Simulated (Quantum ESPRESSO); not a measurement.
A working Quantum ESPRESSO input for a (001) slab of V (cut from a parent of space group no. 229; 4 atoms in the cell) (DFT, PBE, plane waves, GBRV 1.5 ultrasoft (PBE) pseudopotentials):

```fortran
&CONTROL
 calculation = 'scf'
 prefix = 'scf'
 outdir = './tmp'
 pseudo_dir = './'
 verbosity = 'high'
 tprnfor = .true.
 tstress = .true.
/
&SYSTEM
 ibrav = 0
 nat = 4
 ntyp = 1
 ecutwfc = 50
 ecutrho = 400
 occupations = 'smearing'
 smearing = 'fd'
 degauss = 0.0036749
/
&ELECTRONS
 conv_thr = 1.0d-10
 mixing_beta = 0.3
/
ATOMIC_SPECIES
V     50.9415  v_pbe_v1.4.uspp.F.UPF
ATOMIC_POSITIONS {angstrom}
V     0.01306291   -0.00721144    9.52075631
V     1.49222296    1.52423008    8.00159472
V    -0.01536234   -0.00533253   12.49837528
V     1.49247349    1.47071389   10.92649416
K_POINTS {automatic}
6 6 1  0 0 0
CELL_PARAMETERS {bohr}
   5.63591919     0.00000000     0.00000000
   0.00000000     5.63591919     0.00000000
   0.00000000     0.00000000    38.68949679
```

The run converged in 39 iterations: free energy E − TS -7892.3312 eV; Fermi level (on the code's own zero) 2.46 eV; pressure averaged over the cell with its vacuum -3.34 GPa; largest force (vector length) 1.032 eV/Å. Each of these slips is then made, one at a time:

(1)
```diff
-V     1.49247349    1.47071389   10.92649416
+V1     1.49247349    1.47071389   10.92649416
```

(2)
```diff
+ celldm(1) = 5.635919
```

Task: What happens in each case?

Result: 
(1) An atom label that is not in the list of species. The program stopped before any SCF iteration.
```
Error in routine read_cards (4):
species V1 in ATOMIC_POSITIONS is nonexistent
```

(2) The cell or its scale given twice. The program stopped before any SCF iteration.
```
Error in routine cell_base_init (1):
lattice parameter specified twice
```

The starting cell comes from a database of computed structures (which also holds hypothetical and non-ambient phases and stackings), without a prior relaxation at this level. The slab is cut from that crystal, and its faces are unrelaxed. Its atoms were displaced at random. Spin polarisation is off. In the base run, forces exceed 1 eV/Å. Without a gap this mesh is coarse (it stands for a supercell whose shortest in-plane vector is 18 Å).

Left out of this page: 3 runs of the series outside the window shown, repeating another row's setting, or not comparable.
